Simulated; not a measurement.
The reference is Ir in the fcc (Cu type) structure (space group Fm-3m, No. 225; a = 3.872 Å; relaxed with 0.1 eV smearing). Axes: x, y, z lie along the cube axes.

Calculations: PBE (PAW, no spin-orbit coupling).

Before the change:

| Property | Value |
|---|---|
| Shortest interatomic distance | 2.738 Å |
| Pressure | 0.0 GPa |

Now apply this change: compressive biaxial strain of 0.42 % in the plane normal to [111], as in epitaxy on a mismatched substrate; the out-of-plane cell vector and the atoms relax.

**Question.** Estimate the effect on the shortest interatomic distance.

**Answer.** The shortest interatomic distance falls by 0.0115 Å (2.738 Å → 2.726 Å).

**Question.** Estimate the effect on the out-of-plane strain.

**Answer.** The out-of-plane strain amounts to +0.22 %.

**Question.** How does this affect the energy relative to the base?

**Answer.** The energy rises by 1.3 meV/atom.

**Question.** What does the calculation give for the pressure after the change?

**Answer.** The pressure (mean of the normal stresses, compression positive) goes from zero to 2.2 GPa.

Stability against distortions was not tested. The final runs are not spin-polarised.
